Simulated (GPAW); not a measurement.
```
Ti3Si
1.0
    0.00000     3.14926     3.14926
    3.14926     0.00000     3.14926
    3.14926     3.14926     0.00000
Ti Si
3 1
Cartesian
  4.72389   4.72389   4.72389
  1.57463   1.57463   1.57463
  0.00000   0.00000   0.00000
  3.14926   3.14926   3.14926
```
Moments meant for the start (each program seeds them in its own way; μB, in the order of the atoms Ti Ti Ti Si): 0.0 0.0 1.0 0.0.

Method: PBEsol, GPAW PAW datasets PBEsol (made by gpaw-setup) (plane waves; GPAW 25.7.0).

The set-up and first iterations of a GPAW log for Ti3Si (Fm-3m, 4 atoms in the cell):

```
Input parameters:
  convergence: {density: 1e-05,
                energy: 1e-05}
  kpts: [7 7 7]
  maxiter: 100
  mode: {ecut: 800.0,
         name: pw}
  nbands: -8
  occupations: {fixmagmom: False,
                name: fermi-dirac,
                width: 0.05}
  spinpol: True
  symmetry: {symmorphic: False,
             tolerance: 0.0005}
  xc: PBEsol

species:
  Ti:
    name: Titanium
    Z: 22.0
    valence: 12
    core: 10
    charge: 0.0
    file: Ti.PBEsol.gz

    # Using partial waves for Ti as LCAO basis

  Si:
    name: Silicon
    Z: 14.0
    valence: 4
    core: 10
    charge: 0.0
    file: Si.PBEsol.gz

    # Using partial waves for Si as LCAO basis

Reference energy: -77464.939653  # eV

Spin-polarized calculation.
Initial magnetic moment: 1.000000

Convergence criteria:
 Maximum [total energy] change in last 3 cyles: 1e-05 eV / valence electron
 Maximum integral of absolute [dens]ity change: 1e-05 electrons / valence electron
   [... lines left out ...]

Eigensolver

Densities:
  Coarse grid: 30*30*30 grid
  Fine grid: 60*60*60 grid
  Total Charge: 0.000000

Density mixing:
  Method: difference
  Backend: pulay
  Linear mixing parameter: 0.05
  old densities: 5
  Damping of long wavelength oscillations: 50

Hamiltonian:
  XC and Coulomb potentials evaluated on a 60*60*60 grid
  External potential:
    NoExternalPotential

XC parameters: PBEsol with 2 nearest neighbor stencil

Number of atoms: 4
Number of atomic orbitals: 43
Number of bands in calculation: 28
Number of valence electrons: 40
Bands to converge: occupied

Density initialized from atomic densities
  28 bands from LCAO basis set

Atomic positions and initial magnetic moments

Positions:
   0 Ti     4.723890    4.723890    4.723890    ( 0.0000,  0.0000,  0.0000)
   1 Ti     1.574630    1.574630    1.574630    ( 0.0000,  0.0000,  0.0000)
   2 Ti     0.000000    0.000000    0.000000    ( 0.0000,  0.0000,  1.0000)
   3 Si     3.149260    3.149260    3.149260    ( 0.0000,  0.0000,  0.0000)

Unit cell:
           periodic     x           y           z      points  spacing
  1. axis:    yes    0.000000    3.149260    3.149260    30     0.1212
  2. axis:    yes    3.149260    0.000000    3.149260    30     0.1212
  3. axis:    yes    3.149260    3.149260    0.000000    30     0.1212

  Lengths:   4.453726   4.453726   4.453726
  Angles:   60.000000  60.000000  60.000000

Effective grid spacing dv^(1/3) = 0.1323
     iter     time        total  log10-change:  magmom
                         energy   eigst   dens
iter:   1 --:--:--   -29.105984                   +1.0037
iter:   2 --:--:--   -29.091164   -0.79  -1.37    +1.0160
iter:   3 --:--:--   -28.918952   -1.25  -1.39    +1.1653
iter:   4 --:--:--   -28.816801   -0.83  -1.48    +1.2971
iter:   5 --:--:--   -29.145121   -0.70  -1.82    +1.4972
```

Q: Will this run converge, and how will it end?

A: The run converged in 28 iterations. Its thresholds were met; that alone does not show that basis and mesh suffice. It ends on: free energy E − TS (from the program's reference atoms) -28.8190 eV; Fermi level (on the code's own zero) 9.19 eV; pressure -4.93 GPa; size of the cell's spin moment 1.42 μB; site moments (μB, in the program's spheres or projections) Ti 0.15, Ti 0.15, Ti 0.62, Si -0.02. The log goes on:

```
   [... 7 lines left out ...]
iter:  13 --:--:--   -28.801393   -4.23  -3.47    +1.4167
iter:  14 --:--:--   -28.802081   -3.39  -3.49    +1.4196
   [... lines left out ...]
iter:  17 --:--:--   -28.801440c  -4.66  -3.64    +1.4195
iter:  18 --:--:--   -28.801409c  -4.82  -3.68    +1.4200
iter:  19 --:--:--   -28.801410c  -5.88  -4.33    +1.4202
iter:  20 --:--:--   -28.801409c  -6.59  -4.38    +1.4204
iter:  21 --:--:--   -28.801408c  -6.96  -4.53    +1.4204
iter:  22 --:--:--   -28.801407c  -6.21  -4.65    +1.4203
iter:  23 --:--:--   -28.801406c  -6.65  -4.46    +1.4203
iter:  24 --:--:--   -28.801407c  -6.45  -4.80    +1.4203
iter:  25 --:--:--   -28.801406c  -7.72c -4.99    +1.4202
iter:  26 --:--:--   -28.801407c  -6.93  -5.11c   +1.4202
iter:  27 --:--:--   -28.801406c  -7.11  -4.87    +1.4202
iter:  28 --:--:--   -28.801406c  -8.00c -5.74c   +1.4202
Converged after 28 iterations.

Dipole moment: (-0.000000, -0.000000, -0.000000) |e|*Ang

Total magnetic moment: (0.000000, 0.000000, 1.420230)
Local magnetic moments:
   0 Ti ( 0.000000,  0.000000,  0.145526)
   1 Ti ( 0.000000,  0.000000,  0.145526)
   2 Ti ( 0.000000,  0.000000,  0.615149)
   3 Si ( 0.000000,  0.000000, -0.018275)

Energy contributions relative to reference atoms: (reference = -77464.939653)

Kinetic:        +20.208834
Potential:      -16.667944
External:        +0.000000
XC:             -32.265998
Entropy (-ST):   -0.035204
Local:           -0.058696
SIC:             +0.000000
--------------------------
Free energy:    -28.819008
Extrapolated:   -28.801406

Spin contamination: 0.029335 electrons
Showing only first 2 kpts
                      Up                     Down
 Kpt  Band  Eigenvalues  Occupancy  Eigenvalues  Occupancy
  0    18      8.77372    0.99977      9.40781    0.01309
   [... lines left out ...]

Fermi level: 9.19166

No gap
No difference between direct/indirect transitions
Energy (eV): -28.801406

Forces in eV/Ang:
  0 Ti    0.00000   -0.00000    0.00000
  1 Ti    0.00000   -0.00000    0.00000
  2 Ti    0.00000    0.00000   -0.00000
  3 Si   -0.00000    0.00000    0.00000

Stress tensor:
     0.030773     0.000000     0.000000
     0.000000     0.030773    -0.000000
     0.000000    -0.000000     0.030773
Stress (GPa, Voigt): [ 4.9303  4.9303  4.9303 -0.      0.      0.    ]
```

For comparison: a first run was changed to give this one (lattice scaled by 0.98), and from it to this one the free energy goes down by 48.9 meV/atom, the pressure goes from -11.43 to -4.93 GPa and the size of the net moment hardly changes (0.38 to 0.36 μB/atom).

The starting cell comes from a database of computed structures (which also holds hypothetical and non-ambient phases and stackings), without a prior relaxation at this level. Its lattice was rescaled by a random factor within 2.5 % of one. For this run, on top of that: lattice scaled by 0.98. Ti3Si is known as a tetragonal phase; this cubic cell is a different structure. All three Ti atoms carry moments, here parallel; antiparallel orders among them were not tried, so this need not be the lowest magnetic state. With a pressure of about -5 GPa the cell is away from its equilibrium volume at this level.

The run was DFT PBEsol, plane waves, GPAW PAW datasets PBEsol (made by gpaw-setup). Main settings of its input:

| key | value |
|---|---|
| spinpol | true |
| mode | pw |
| ecut | 800 eV |
| xc | PBEsol |
| kpts | 7 7 7 |
| mesh shift (steps) | 0 0 0 |
| occupations.name | fermi-dirac |
| occupations.width | 0.05 eV |
| nbands | -8 |
| convergence.density | 1e-05 e/electron |
| convergence.energy | 1e-05 eV/electron |
| symmetry.symmorphic | false |
